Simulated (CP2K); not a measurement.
A self-consistent single point of LiAlO2 (R-3m, 4 atoms in the cell) with CP2K.

Level of theory: LDA (Pade form), GPW, DZVP-MOLOPT-SR-GTH basis, GTH-PADE potentials (GTH_POTENTIALS) (CP2K 2026.2).

```
LiAlO2
1.0
    4.97434     0.00000     0.00000
    4.19010     2.68088     0.00000
    4.19010     1.22573     2.38426
Li Al O
1 1 2
Direct
  0.00000   0.00000   0.00000
  0.50000   0.50000   0.50000
  0.23860   0.23860   0.23860
  0.76140   0.76140   0.76140
```

Reference input (self-consistent single point, DFT PBEsol, GPW, DZVP-MOLOPT-SR-GTH basis, GTH-PBE potentials (GTH_POTENTIALS)): CUTOFF = 450 Ry; REL_CUTOFF = 60 Ry; KPOINTS/SCHEME = MONKHORST-PACK 9 9 9; XC_FUNCTIONAL = PBE:PBESOL; Li/BASIS_SET = DZVP-MOLOPT-SR-GTH; Li/POTENTIAL = GTH-PBE-q3; Al/BASIS_SET = DZVP-MOLOPT-SR-GTH; Al/POTENTIAL = GTH-PBE-q3; O/BASIS_SET = DZVP-MOLOPT-SR-GTH; O/POTENTIAL = GTH-PBE-q6; METHOD = GPW; EPS_DEFAULT = 1e-11. This run's input differs from it in these lines:

```diff
@@ -38,6 +38,3 @@
     &XC
-      &XC_FUNCTIONAL
-        &PBE
-          PARAMETRIZATION PBESOL
-        &END PBE
+      &XC_FUNCTIONAL PADE
       &END XC_FUNCTIONAL
@@ -74,3 +71,3 @@
       BASIS_SET DZVP-MOLOPT-SR-GTH
-      POTENTIAL GTH-PBE-q3
+      POTENTIAL GTH-PADE-q3
     &END KIND
@@ -78,3 +75,3 @@
       BASIS_SET DZVP-MOLOPT-SR-GTH
-      POTENTIAL GTH-PBE-q3
+      POTENTIAL GTH-PADE-q3
     &END KIND
@@ -82,3 +79,3 @@
       BASIS_SET DZVP-MOLOPT-SR-GTH
-      POTENTIAL GTH-PBE-q6
+      POTENTIAL GTH-PADE-q6
     &END KIND
```

Output (repeated stretches shortened):

```
 SCF WAVEFUNCTION OPTIMIZATION

  Step     Update method      Time    Convergence         Total energy    Change
     1 NoMix/Diag. 0.40E+00      -     1.61181414       -42.1739866583 -4.22E+01
     2 Broy./Diag. 0.40E+00      -     0.22078755       -39.8146077650  2.36E+00
     3 Broy./Diag. 0.40E+00      -     0.04475557       -42.0384442279 -2.22E+00
     4 Broy./Diag. 0.40E+00      -     0.06097855       -41.7934032785  2.45E-01
     5 Broy./Diag. 0.40E+00      -     0.00288238       -41.7801409928  1.33E-02
     6 Broy./Diag. 0.40E+00      -     0.00253344       -41.7858358369 -5.69E-03
   [... 2 lines left out ...]
     9 Broy./Diag. 0.40E+00      -     0.00001241       -41.7855373880  7.70E-06
    10 Broy./Diag. 0.40E+00      -     0.00000339       -41.7855353547  2.03E-06
    11 Broy./Diag. 0.40E+00      -     0.00000225       -41.7855352357  1.19E-07
    12 Broy./Diag. 0.40E+00      -     0.00000002       -41.7855349979  2.38E-07
  *** SCF run converged in    12 steps ***

  Overlap energy of the core charge distribution:               0.00000000007062
  Self energy of the core charge distribution:                -94.01291390674193
  Core Hamiltonian energy:                                     25.49110243398587
  Hartree energy:                                              36.46505352535980
  Exchange-correlation energy:                                 -9.72877705058603

  Total energy:                                               -41.78553499791166

 ENERGY| Total FORCE_EVAL ( QS ) energy [hartree]            -41.785534926712167

 FORCES| Atomic forces [hartree/bohr]
 FORCES|   Atom     x               y               z               |f|
 FORCES|      1 -6.28950818E-10  9.61534819E-09 -2.44788976E-09   9.94196481E-09
   [... lines left out ...]

 STRESS| Analytical stress tensor [bar]
 STRESS|                        x                   y                   z
 STRESS|      x       -4.31538528520E+04   2.61005197825E+03   1.59380942384E+03
 STRESS|      y        2.61005197825E+03  -5.13134651990E+04   4.65268312977E+02
 STRESS|      z        1.59380942384E+03   4.65268312977E+02  -5.17937061119E+04
 STRESS| 1/3 Trace                                            -4.87536747210E+04
```

The run converged in 12 iterations. Against the reference run the pressure goes from 4.22 to -4.88 GPa, the largest force goes from 0.367 to 0.043 eV/Å and the gap on the mesh goes from 6.422 to 6.464 eV.

The starting cell comes from a database of computed structures (which also holds hypothetical and non-ambient phases and stackings), without a prior relaxation at this level. Values carry the incompleteness of an atom-centred basis. With a pressure of about -5 GPa the cell is away from its equilibrium volume at this level.

Cost on one core of a shared machine: roughly 4 min.
